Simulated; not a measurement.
**As: alloy series**

The parent structure is As in the A7 type structure (space group R-3m, No. 166; a = 3.784 Å, c = 10.107 Å (hexagonal axes); layered).

The other end (x = 1) is Bi (space group R-3m, No. 166): 34.58 Å³/atom, gap zero.

Bi replaces a fraction x of As; each row is one arrangement (x, atoms in the cell, starting space group or random), fully relaxed.

Computed with PBE-D3(BJ), no spin-orbit coupling, earlier PAW set.

| Bi fraction x | volume per atom (Å³/atom) |
|---|---|
| 0 | 20.888 |
| 0.25 (P2/m, 8 atoms) | ? |
| 0.625 (P1, 8 atoms) | 29.140 |
| 0.75 (P-1, 8 atoms) | 31.500 |
| 0.75 (R3m, 8 atoms) | 30.751 |
| 1 | 34.575 |

Question: Fit V(x) = (1 − x) V(0) + x V(1) − b x(1 − x) with the ends held (b = 0 is Vegard's rule) to the rows shown and predict the withheld row.

Answer: Least squares on the printed values gives b = 0.65 Å³/atom, against 24.310 Å³/atom from the straight line alone (largest residual 0.468 Å³/atom); this predicts 24.188 Å³/atom, and the run gives 24.518 Å³/atom, 0.330 higher.

These are small ordered cells, not random alloys; other orderings at the same x differ. Spin-orbit coupling, missing from the scalar runs, can matter with Bi. Whether these cells are dynamically stable was not tested. All final runs are without spin polarisation. A zero or small gap of BiAs3, Bi5As3 and Bi3As can be the functional's error rather than a property of the material.
